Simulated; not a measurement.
Band offsets of ZnSe less GaAs at a (110) junction, both in the zinc blende type on the lattice of GaAs strained by +3 %, plain interfaces, from a 7/7 superlattice relaxed at PBE. Every level ran on that geometry; hybrids on coarser meshes.

Methods: PBE (plane waves to 420 eV, PAW); HSE06 (plane waves to 420 eV, PAW); HSE06 with spin-orbit coupling (plane waves to 420 eV, PAW). Geometries and values that name no level are of the first. Values not marked SOC have no spin–orbit coupling; PBE gaps are too small against experiment. Its k-point mesh 8×5×1, Fermi–Dirac width 0.01 eV. HSE06 ran on meshes of its own (5×4×5, 4×3×1, 4×3×4); its edges and gaps are taken over the mesh and over extra points off it, mostly where PBE has its edges.

| level | valence offset (eV) | conduction offset (eV) | alignment |
|---|---|---|---|
| HSE06 | -0.98 | +0.46 | – |
| HSE06+SOC | -0.95 | +0.45 | type I |

Task: Why is there no PBE row?

Result: PBE closes the gap, or all but closes it, in a layer or in the superlattice, so band counts don't tell its edges and its line-up can't be trusted.
